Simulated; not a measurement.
Output of an unnamed-code run (abridged):

```
WARN basis.ecutwfc = 420 eV, the default
WARN dft: RAYON_NUM_THREADS=1 ignored (pool sized by the plan → 1); use --threads N
Pseudopotentials: kind: paw
Pseudopotential: Nb, paw, valence charge 13
Pseudopotential: Zn, paw, valence charge 12
Crystal: 4 atoms, lattice volume = 59.776 Å³
Basis set: ecut = 420 eV, 1189 PW (Γ), exchange–correlation on 54×54×54 points (8 copies of the dense FFT grid, shifted against one another)
Bands: 30, of which v1, the nominal top of the filled ones, is band 25 counted from 1 (24 counted from 0)
Symmetry: 48 space group operations
Space group: Pm-3m (ITA 221), of the structure as read, at distance tolerance 3.9e-5 Å
k-points: 20 of 343
PAW frozen core: Nb, regenerated for the run's functional, and the local potential with it
PAW frozen core: Zn, regenerated for the run's functional, and the local potential with it
Initial density: superposition of atomic densities (chi_scale 0.1, normalization cell, long waves kept (reshape's long-wave potential 0.00 eV rms))
Initial wavefunctions: pseudopotential atomic-orbital guess
Eigensolver: davidson
Functional: x = pbesol(κ = 0.804, μ = 0.12345679012345678), c = pbesol(β = 0.046)
SCF iter   1: F=—  HF=-14340.059336 eV  |F-HF|=—  |Δ(HF+E_count)|=         —  Δρ=8.48e-2  dr2=3.55e0  ethr=3.10e-3  ⟨swp⟩=6.2  Hψ=2770  notcnv=0
all-band conjugate gradients solve this SCF's bands
preconditioner: auto → Kerker (q_TF=auto, 2.639 Å⁻¹)
SCF iter   2: F=—  HF=-14339.184684 eV  |F-HF|=—  |Δ(HF+E_count)|=   8.75e-1  Δρ=3.39e-2  dr2=5.56e-1  ethr=3.10e-3  ⟨swp⟩=2.0  Hψ=1272  notcnv=0
preconditioner: auto → Resta (q_TF=auto, 2.639 Å⁻¹)
SCF iter   3: F=—  HF=-14338.991503 eV  |F-HF|=—  |Δ(HF+E_count)|=   1.93e-1  Δρ=2.01e-2  dr2=2.78e-1  ethr=1.13e-3  ⟨swp⟩=2.0  Hψ=1267  notcnv=0
SCF iter   4: F=—  HF=-14338.917133 eV  |F-HF|=—  |Δ(HF+E_count)|=   7.44e-2  Δρ=8.36e-3  dr2=2.61e-2  ethr=5.67e-4  ⟨swp⟩=2.0  Hψ=1095  notcnv=0
SCF iter   5: F=—  HF=-14338.919820 eV  |F-HF|=—  |Δ(HF+E_count)|=   2.69e-3  Δρ=4.60e-3  dr2=6.45e-3  ethr=5.33e-5  ⟨swp⟩=2.0  Hψ=1244  notcnv=0
SCF iter   6: F=—  HF=-14338.918285 eV  |F-HF|=—  |Δ(HF+E_count)|=   1.53e-3  Δρ=6.50e-4  dr2=1.70e-4  ethr=1.32e-5  ⟨swp⟩=2.0  Hψ=901  notcnv=0
SCF iter   7: F=—  HF=-14338.918342 eV  |F-HF|=—  |Δ(HF+E_count)|=   5.72e-5  Δρ=9.79e-5  dr2=4.78e-6  ethr=3.48e-7  ⟨swp⟩=2.2  Hψ=1011  notcnv=0
SCF iter   8: F=—  HF=-14338.918356 eV  |F-HF|=—  |Δ(HF+E_count)|=   1.37e-5  Δρ=1.76e-5  dr2=1.89e-7  ethr=9.75e-9  ⟨swp⟩=2.4  Hψ=980  notcnv=0
SCF iter   9: F=-14338.918356 eV  HF=-14338.918356 eV  |F-HF|=1.85e-9  |Δ(HF+E_count)|=   4.96e-9  Δρ=2.84e-6  dr2=4.51e-9  ethr=2.04e-10  ⟨swp⟩=5.6  Hψ=2458  notcnv=0
SCF 1 converged in 9 iterations: F = -14338.918356 eV  dr2 = 4.51e-9
SCF converged after 9 iterations
Free energy (F): -14338.918356 eV
Harris-Foulkes:  -14338.918356 eV  (|F-HF|=1.85e-9)
Internal energy: -14338.872825 eV  (E = F + TS)
E sigma→0 (E₀):  -14338.895591 eV
Entropy (-TS):   -0.045531 eV (-11.383 meV/atom)
Fermi energy:    13.337786 eV
--- Per-component energies (eV) ---
  E_band       = 122.356019
  E_kinetic    = 817.974308
  E_local      = -5752.907659  (includes V_loc(G=0)·N_el)
  E_nonlocal   = 2546.577713
  E_hartree    = 2116.190446
  E_xc         = -400.452820
  E_vxc        = -357.503349  (∫ρ·V_xc dr)
  E_paw        = -8598.081344  (= ΣΔE_a)
  E_vpaw       = -1364.161511  (= ΣTr[D̂ρ^β])
  E_aug_tail   = -0.000797  (compensation charges beyond the density's cutoff)
  E_ewald      = -5070.753449
  E_core_change = 2.580777  (= ΣΔE_core)
  E_smearing   = -0.045531  (= −TS)
  E_closure    = 0.000000  (closes the sum)
  Σ components = -14338.918356   (vs F -14338.918356, Δ=0.00e0)
--- Forces (eV/Å), atoms counted from 1 ---
  atom   1  Nb    -0.00000000    -0.00000000    -0.00000000
   [... zero for the other atoms too ...]
  max |Σ_I F_I| component: 6.80e-29 eV/Å
--- Stress (GPa, compression-positive) ---
       -3.217021       0.000000       0.000000
        0.000000      -3.217021      -0.000000
        0.000000      -0.000000      -3.217021
  P = ⅓ Tr σ = -3.2170 GPa (-32.170 kbar)
  The stress holds the Pulay correction. Without it, at fixed plane waves, as pw.x and ABINIT print it: P = -3.2894 GPa
--- Band table (eV; the first three rows and the last of 20) ---
  k-point 0: bands = ["-41.2042", "-17.3046", "-17.3046", "-17.3046", "3.9549", "5.7151", "5.8050", "5.8050", "5.8292", "5.8292", "5.8292", "6.5397", "6.5397", "6.5397", "6.8424", "6.8424", "7.0759", "7.1363", "7.1363", "7.1363", "11.9303", [...]
  k-point 1: bands = ["-41.2037", "-17.3150", "-17.3041", "-17.3041", "4.1797", "5.7650", "5.8538", "5.8577", "5.8755", "5.8778", "5.8778", "6.5141", "6.5569", "6.5569", "6.8109", "6.8445", "7.0448", "7.0554", "7.0554", "7.1364", "11.0990", [...]
  k-point 2: bands = ["-41.2028", "-17.3383", "-17.3031", "-17.3031", "4.8137", "5.8975", "5.9323", "5.9691", "6.0182", "6.0182", "6.0568", "6.4460", "6.5880", "6.5880", "6.7387", "6.8421", "6.8548", "6.8548", "6.9614", "7.1365", "9.4365", [...]
  k-point 19: bands = ["-41.1982", "-17.3424", "-17.3416", "-17.3416", "5.7064", "5.7518", "5.7518", "5.8960", "6.3571", "6.3571", "6.3965", "6.5116", "6.5619", "6.5619", "6.6591", "6.6591", "7.0149", "7.0149", "7.0749", "9.2829", "10.4173", [...]
```

The structure:

```xyz
4
Lattice="3.9100 0.0000 0.0000 0.0000 3.9100 0.0000 0.0000 0.0000 3.9100" Properties=species:S:1:pos:R:3 pbc="T T T"
Nb     0.0000     0.0000     0.0000
Zn     1.9550     0.0000     1.9550
Zn     0.0000     1.9550     1.9550
Zn     1.9550     1.9550     0.0000
```

Problem. Write an input that gives this output.

Solution. Other spellings and defaults could give the same log, and not every line can be read from it. The input that was run (DFT, PBEsol, plane waves, PAW files made with PBE):

Unnamed-code input:
```yaml
# NbZn3
crystal:
  lattice:
    - [3.909980, 0.000000, 0.000000]
    - [0.000000, 3.909980, 0.000000]
    - [0.000000, 0.000000, 3.909980]
  atoms:
    - { symbol: Nb, position: [0.000000, 0.000000, 0.000000] }
    - { symbol: Zn, position: [0.500000, 0.000000, 0.500000] }
    - { symbol: Zn, position: [0.000000, 0.500000, 0.500000] }
    - { symbol: Zn, position: [0.500000, 0.500000, 0.000000] }
kpoints:
  mp_grid: { grid: [7, 7, 7] }
hamiltonian:
  xc: pbesol
  pseudopotentials: { paw: { folder: ./paw }, kind: paw }
scf:
  occupations: { method: fermi_dirac, width: 0.1 eV }
output:
  forces: true
  eigenvalues: true
  stress: true
```

The starting cell comes from a database of computed structures (which also holds hypothetical and non-ambient phases and stackings), without a prior relaxation at this level. Spin polarisation is off. With a pressure of about -3 GPa the cell is away from its equilibrium volume at this level. The unnamed code's pressure includes its estimate of the finite-basis (Pulay) stress.

The unnamed code is a program for electronic structure.
